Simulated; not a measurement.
The reference is MoTe₂ in the 2H-MoS2 type structure (space group P6_3/mmc, No. 194; a = 3.542 Å, c = 14.182 Å; layered, stacked along the Cartesian z axis).

Perturbation: the layers are restacked (one layer a cell, next layer not shifted, start P-6m2; a/√3 is a third of the long diagonal of a hexagonal layer's cell, and shifts in brackets are in units of the in-plane vectors) and relaxed.

Levels (PAW): r2SCAN+rVV10 (500 eV, spin-orbit coupling left out); HSE06 (420 eV, without spin-orbit coupling).

The geometry is relaxed with r2SCAN+rVV10.

* **r2SCAN+rVV10 band gap**: 1.10 eV

**Question.** How does going to HSE06 change the band gap?

**Answer.** The band gap increases by 0.34 eV, from 1.10 eV to 1.44 eV.

Single points use the geometry relaxed with r2SCAN+rVV10. The hybrid gap comes from the SCF mesh plus the semilocal run's edge points and a few special points and is an upper bound. Spin-orbit coupling, missing from the scalar runs, can matter with Te. No phonon test of stability was made.
